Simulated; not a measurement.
# A computed series for Mg2Ge: response to strain

Base system: Mg₂Ge in the anti-fluorite structure (space group Fm-3m, No. 225; a = 6.4212 Å). Axes: x, y, z lie along the cube axes.

Strains are applied to the cell and any free atomic positions relax; under biaxial strain the out-of-plane vector relaxes too.

Method: PBE, PAW, 420 eV (no spin-orbit coupling).

Notes on the quantities. in-plane stress: mean in-plane stress (compression positive).

```tsv
change	band gap	out-of-plane strain	in-plane stress	smallest direct gap
base	0.17 eV	–	–	0.95 eV
biaxial strain −2.50 %, plane normal [111], relaxed out of plane	zero	–	–	–
biaxial strain −2.08 %, plane normal [111], relaxed out of plane	zero	–	–	–
biaxial strain −1.25 %, plane normal [111], relaxed out of plane	0.10 eV	+0.55 %	+1.6 GPa	1.01 eV
biaxial strain −0.83 %, plane normal [111], relaxed out of plane	0.12 eV	+0.36 %	+1.0 GPa	0.99 eV
biaxial strain −0.42 %, plane normal [111], relaxed out of plane	0.15 eV	+0.19 %	+0.5 GPa	0.97 eV
biaxial strain +0.42 %, plane normal [111], relaxed out of plane	0.15 eV	-0.18 %	-0.5 GPa	0.89 eV
biaxial strain +0.83 %, plane normal [111], relaxed out of plane	0.13 eV	-0.36 %	-0.9 GPa	0.83 eV
biaxial strain +1.25 %, plane normal [111], relaxed out of plane	0.11 eV	-0.52 %	-1.4 GPa	0.77 eV
biaxial strain +1.67 %, plane normal [111], relaxed out of plane	0.08 eV	?	?	?
```

Task: Complete the table.

Result: 
- biaxial strain +1.67 %, plane normal [111], relaxed out of plane, out-of-plane strain: -0.70 %
- biaxial strain +1.67 %, plane normal [111], relaxed out of plane, in-plane stress: -1.8 GPa
- biaxial strain +1.67 %, plane normal [111], relaxed out of plane, smallest direct gap: 0.71 eV

Whether these cells are dynamically stable was not tested. All final runs are without spin polarisation. Gaps under 0.05 eV, about the width of the smearing, are given as zero. The zero or small gap of Mg2Ge can change with the level of theory.
